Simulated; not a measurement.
**PBE against PBEsol: PbO2**

Base system: PbO2 in the rutile structure (space group P4_2/mnm, No. 136; a = 5.082 Å, c = 3.444 Å).

(Cell as relaxed with PBE.)

Levels (PAW): PBE (420 eV, without spin-orbit coupling); PBEsol (420 eV, no spin-orbit coupling).

Each level relaxes its own structure.

```csv
quantity,PBE,PBEsol
volume per atom,14.82 Å³,14.20 Å³
lattice parameter a,5.082 Å,4.998 Å
lattice parameter c,3.444 Å,3.412 Å
band gap,zero,zero
```

PBE's volume per atom lies 0.62 Å³ above PBEsol's (4.3 %); PBE's lattice parameter a lies 0.0834 Å above PBEsol's (1.7 %); PBE's lattice parameter c lies 0.032 Å above PBEsol's (0.9 %); the two agree on the band gap. Neither level is exact; PBEsol is the comparison here, not a measurement.

With Pb present, leaving out spin-orbit coupling can change the band edges. Whether these cells are dynamically stable was not tested. All final runs are without spin polarisation. Gaps under 0.05 eV, about the width of the smearing, are given as zero. A zero or small gap of PbO2 can be the functional's error rather than a property of the material.
